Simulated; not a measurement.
We look at the energy of one form of Si over another. The value is E(A) − E(B), in meV per atom.

A: Si (Ia-3d), 48 atoms in the cell; this is a structure built by hand that this text hasn't matched to a measured one, k-point mesh 3×3×3 on the run's own vectors.
```
Si
1.0
   12.62528     0.00000     0.00000
   -4.20843    11.90322     0.00000
   -4.20843    -5.95161    10.30850
Si
48
Cartesian
  0.22190  -1.40219   8.57021
  7.02089   2.71762   6.89253
  3.37616  -1.14202   6.14498
 -6.41052   5.77820   9.31776
  7.58458   2.91691   3.07078
  2.00633   8.15612   5.79979
  4.43032   5.14731   2.08347
  7.02089  -4.31712   9.66295
 -1.39596   7.55112   4.06151
  0.22190   2.20649   9.96331
 -2.20209   3.92051   5.49944
  7.58458  10.12833   1.09274
  6.09074   1.40219   8.57021
 -0.70825  -2.71762   6.89253
  2.93648   1.14202   6.14498
 -4.11055   6.12502   9.31776
  7.14491   8.98631   3.07078
  0.09788   3.74710   5.79979
 -2.32611   6.75591   2.08347
 -0.70825   4.31712   9.66295
  3.50017   4.35211   4.06151
  6.09074  -2.20649   9.96331
  4.30630   7.98272   5.49944
  7.14491   1.77489   1.09274
  3.98653   7.35380   1.73828
 -2.81246   3.23400   3.41597
  0.83227   7.09363   4.16352
 10.61894   0.17341   0.99073
 -3.37616   3.03470   7.23772
  2.20209  -2.20451   4.50871
 -0.22190   0.80430   8.22502
 -2.81246  10.26873   0.64554
  5.60439  -1.59950   6.24699
  3.98653   3.74512   0.34519
  6.41052   2.03110   4.80906
 -3.37616  -4.17672   9.21575
 -1.88232   4.54942   1.73828
  4.91668   8.66923   3.41597
  1.27194   4.80959   4.16352
  8.31897  -0.17341   0.99073
 -2.93648  -3.03470   7.23772
  4.11055   2.20451   4.50871
  6.53453  -0.80430   8.22502
  4.91668   1.63449   0.64554
  0.70825   1.59950   6.24699
 -1.88232   8.15810   0.34519
 -0.09788  -2.03110   4.80906
 -2.93648   4.17672   9.21575
```

B: Si (diamond, Fd-3m), 2 atoms in the cell, k-point mesh 10×10×10 on the run's own vectors.
```yaml
crystal:
  lattice:
    - [0.00000, 2.73499, 2.73499]
    - [2.73499, 0.00000, 2.73499]
    - [2.73499, 2.73499, 0.00000]
  atoms:
    - { symbol: Si, position: [0.75000, 0.75000, 0.75000] }
    - { symbol: Si, position: [0.50000, 0.50000, 0.50000] }
```

Computed with an electronic-structure code (plane waves, PAW), the program's default PAW set, cutoff 420 eV, 500 eV for r2SCAN. The structures are at rest with PBE; other levels are single points on them. HSE06 runs on coarser k-point meshes, mended by the PBE difference between the two meshes. Neutral cells; Fermi-Dirac smearing of at most 0.05 eV in the solids, energies taken to zero width. The lattices are those relaxed with PBE, so at other levels the solids can be strained, which adds to the spread. Larger cells are relaxed on a coarser mesh till forces fall under 0.03 eV/Å, which some starts already meet. A dispersion term (D3(BJ), or D4 for r2SCAN) was computed beside these levels and is taken off wherever the name lacks it. Nuclei at rest; no vibrational terms. No structure search was made; lower ones may exist. No phonons were computed, so the higher form may be unstable once its symmetry is let go.

Question: Estimate the value that r2SCAN returns for this input.

Answer: 784 meV/atom for A less B, so Si (diamond, Fd-3m) (B) lies lower.

Question: List the value at the remaining levels and say how far they part.

Answer: 
```csv
Method,value (meV/atom),less r2SCAN
HSE06,812,28
```

The levels shown span 28 meV/atom, from r2SCAN (784) to HSE06 (812).

The program is a quantum-chemistry and plane-wave code.
